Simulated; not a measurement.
## Several settings converged on InBi (F-43m, 2 atoms in the cell)

```
InBi
1.0
    0.00000     3.39369     3.39369
    3.39369     0.00000     3.39369
    3.39369     3.39369     0.00000
In Bi
1 1
Direct
  0.00000   0.00000   0.00000
  0.25000   0.25000   0.25000
```

Base method: LDA (PW92), default PAW files made with PBE (plane waves).

Base settings: basis.ecutwfc = 420 eV; kpoints.mp_grid.grid = 9 9 9; hamiltonian.xc = lda; hamiltonian.pseudopotentials = {kind: paw} (the program's default PAW files); scf.occupations.method = gaussian; scf.occupations.width = 0.1 eV.

Core times come from one kind of shared machine, to one figure; runs under 30 s give none.

**Zone-centre phonons against the cutoff**

In this ladder: phonons.method = dfpt.

The mesh stays at the base's, so the ladder's end is converged at best in this setting alone.

Frequencies are those of the unrelaxed cell, without the LO-TO term of polar crystals.

Only quantities that move along the ladder and can be compared are tabulated.

```tsv
basis.ecutwfc	highest zone-centre frequency (cm⁻¹)	core time / last (rough)
210 eV	83.5	–
250 eV	126.5	–
295 eV	127.6	–
355 eV	125.7	0.4
420 eV	125.7	0.6
505 eV	125.6	0.7
630 eV	125.6	1
```

Coarsest basis.ecutwfc that holds the highest zone-centre frequency within 5 cm⁻¹ of the last step, with all finer ones: 250 eV; the step before is off by 42 cm⁻¹.

**The force threshold of a relaxation**

On InBi (R3m, 2 atoms in the cell): one atom moved by 0.15 angstrom.

In this ladder: relax = atoms. The threshold applies to each Cartesian component of the forces, while the table gives the length of the largest force vector, which can therefore lie above the threshold.

The mesh stays at the base's, so the ladder's end is converged at best in this setting alone.

Only quantities that move along the ladder and can be compared are tabulated.

| relax.f_tol | free energy less the last step's (meV/atom) | largest force left (eV/Å) | relaxation steps | core time / last (rough) |
|---|---|---|---|---|
| 0.2 eV/Å | 6.85 | 0.3282 | 2 | – |
| 0.1 eV/Å | 0.00 | 0.0087 | 3 | 0.6 |
| 0.05 eV/Å | 0.00 | 0.0087 | 3 | 0.6 |
| 0.03 eV/Å | 0.00 | 0.0087 | 4 | 0.8 |
| 0.02 eV/Å | 0.00 | 0.0087 | 4 | 0.8 |
| 0.01 eV/Å | 0.00 | 0.0087 | 4 | 0.8 |
| 0.005 eV/Å | 0.00 | 0.0004 | 5 | 1.0 |
| 0.002 eV/Å | 0.00 | 0.0003 | 5 | 1.0 |
| 0.001 eV/Å | 0.00 | 0.0003 | 5 | 1 |

Coarsest relax.f_tol that holds the largest force left within 0.01 eV/Å of the last step, with all finer ones: 0.1 eV/Å; the step before is off by 0.33 eV/Å.

Coarsest relax.f_tol that holds the free energy within 0.1 meV/atom of the last step, with all finer ones: 0.1 eV/Å; the step before is off by 6.9 meV/atom.

On the base run: this zinc-blende cell is a hypothetical phase (InBi is known as a tetragonal crystal). It comes from a database of computed structures (which also holds hypothetical and non-ambient phases and stackings), without a prior relaxation at this level. Its lattice was rescaled by up to half a per cent.

Keys are those of the program.
